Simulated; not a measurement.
We look at the energy of one spin order of Ni (fcc, Fm-3m) over another. The value is E(A) − E(B), in meV per atom.

A: Ni (fcc, Fm-3m), 1 atom in the cell; spin state with PBE: run without spin, k-point mesh 30×30×30 on the run's own vectors.
```cif
data_Ni
_chemical_formula_sum 'Ni1'
_space_group_name_H-M_alt 'P 1'
_space_group_IT_number 1
_cell_length_a 2.48561
_cell_length_b 2.48561
_cell_length_c 2.48561
_cell_angle_alpha 60.000
_cell_angle_beta 60.000
_cell_angle_gamma 60.000
loop_
_space_group_symop_operation_xyz
  'x, y, z'
loop_
_atom_site_label
_atom_site_type_symbol
_atom_site_fract_x
_atom_site_fract_y
_atom_site_fract_z
_atom_site_occupancy
Ni1 Ni 0.00000 0.00000 0.00000 1
```

B: Ni (fcc, Fm-3m), 1 atom in the cell; spin state with PBE: net moment 0.6 μB a cell, k-point mesh 30×30×30 on the run's own vectors.
```
Ni
1.0
    0.00000     1.76046     1.76046
    1.76046     0.00000     1.76046
    1.76046     1.76046     0.00000
Ni
1
Direct
  0.00000   0.00000   0.00000
```

Computed with an electronic-structure code (plane waves, PAW), its PAW set soft_1, cutoff 420 eV, 500 eV for r2SCAN. The structures are at rest with PBE; other levels are single points on them. Neutral cells; Fermi-Dirac smearing of at most 0.10 eV in the solids, energies taken to zero width. The lattices are those relaxed with PBE, so at other levels the solids can be strained, which adds to the spread. A dispersion term (D3(BJ), or D4 for r2SCAN) was computed beside these levels and is taken off wherever the name lacks it. Nuclei at rest; no vibrational terms. No search over spin orders was made beyond those shown.

Problem. Give the value at the level r2SCAN.

Solution. 122 meV/atom for A less B, so parallel moments (B) lies lower.

Problem. List the value at the remaining levels and say how far they part.

Solution. 
```csv
Method,value (meV/atom),less r2SCAN
PBE,53,-69
```

The levels span 69 meV/atom, from PBE (53) to r2SCAN (122).

The program is a code for electronic structure.
